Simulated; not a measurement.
# Polar orthorhombic HfO2 (Pca2_1): formation enthalpy by level of theory

No measured value is used here.

```json
[
 {"level (code)": "LDA", "value (eV/atom)": "-3.851"},
 {"level (code)": "PBE", "value (eV/atom)": "-3.433"},
 {"level (code)": "PBEsol", "value (eV/atom)": "-3.545"},
 {"level (code)": "r²SCAN", "value (eV/atom)": "-3.782"},
 {"level (code)": "HSE06", "value (eV/atom)": "-3.615"}
]
```

Density-functional levels without +SOC have no spin–orbit coupling, which shifts binding energies of heavy elements. HSE06: exact exchange on metals is sensitive to the k mesh and can open a false gap. HSE06: the run warned that the count of filled bands differs between k points. Values are at the level's own relaxed cell; HSE06 at the r²SCAN cell. The program's density-functional and Hartree–Fock values are scalar-relativistic unless marked +SOC, with PAW data made under PBE.

This is the polar phase known from ferroelectric HfO2 films, not the monoclinic ground state. Formation is from hcp Hf and O2 gas, with static-lattice energies at 0 K.

The program is an electronic-structure code.
